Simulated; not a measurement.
The reference is ZrSe$_{2}$ in the CdI2 type structure (space group P-3m1, No. 164; a = 3.6598 Å, c = 5.8412 Å; layered, stacked along the Cartesian z axis; relaxed with 0.1 eV smearing). Axes: x lies along a and z along c of the hexagonal cell.

Method: PBEsol-D3(BJ), without spin-orbit coupling. At this level the cell comes out too small and the valence and conduction bands overlap, so the stress and energy are those of a semimetal, whereas real ZrSe$_{2}$ is a semiconductor.

It is then changed as follows: a pure shear with ε_xz = ε_zx = 0.0143, atoms relaxed at fixed cell.

**Question.** What happens to the stress, energy relative to the base and largest internal atomic displacement?

**Answer.** The stress (xx, yy, zz, yz, xz, xy; compression positive) comes out as (0.1, 0.0, 0.1, 0.0, -0.7, 0.2) GPa; the energy rises by 1.3 meV/atom; the largest internal atomic displacement comes out as 0.041 Å.

The cells carry an imposed strain or load. Stability against distortions was not tested. The final runs are not spin-polarised.
